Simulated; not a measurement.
The reference is Ti2AlN (space group P6_3/mmc, No. 194; a cell from a computed database, its experimental status unchecked).

```yaml
crystal:
  lattice:
    - [2.96412, 0.00000, 0.00000]
    - [-1.48206, 2.56700, 0.00000]
    - [0.00000, 0.00000, 13.53408]
  atoms:
    - { symbol: Ti, position: [0.33333, 0.66667, 0.08498] }
    - { symbol: Ti, position: [0.66667, 0.33333, 0.91502] }
    - { symbol: Ti, position: [0.66667, 0.33333, 0.58498] }
    - { symbol: Ti, position: [0.33333, 0.66667, 0.41502] }
    - { symbol: Al, position: [0.33333, 0.66667, 0.75000] }
    - { symbol: Al, position: [0.66667, 0.33333, 0.25000] }
    - { symbol: N, position: [0.00000, 0.00000, 0.00000] }
    - { symbol: N, position: [0.00000, 0.00000, 0.50000] }
```

Cartesian axes are those of the cell as printed.

The values are results of PBEsol, PAW, 420 eV (spin-orbit coupling left out), not measurements.

Base values:

```
Property                         Value
-----------------------------  -------
Shortest interatomic distance  2.062 Å
Pressure                       0.0 GPa
```

One thing is altered: a pure shear with ε_xy = ε_yx = -0.0114, atoms relaxed at fixed cell.

### Question
What does the calculation give for the energy relative to the base, shortest interatomic distance, largest internal atomic displacement and pressure after the change?

### Answer
The energy increases by 2.7 meV/atom; the shortest interatomic distance decreases by 0.011 Å (2.062 Å → 2.051 Å); the largest internal atomic displacement comes out as 0.025 Å; the pressure (mean of the normal stresses, compression positive) stays essentially unchanged (0.0 GPa against 0.1 GPa).

Without a gap, meshes like the base's 18×18×4 leave anisotropic stresses uncertain by several tenths of a GPa, and small strain energies with them. The cells carry an imposed strain or load. No phonon test of stability was made. All final runs are without spin polarisation.
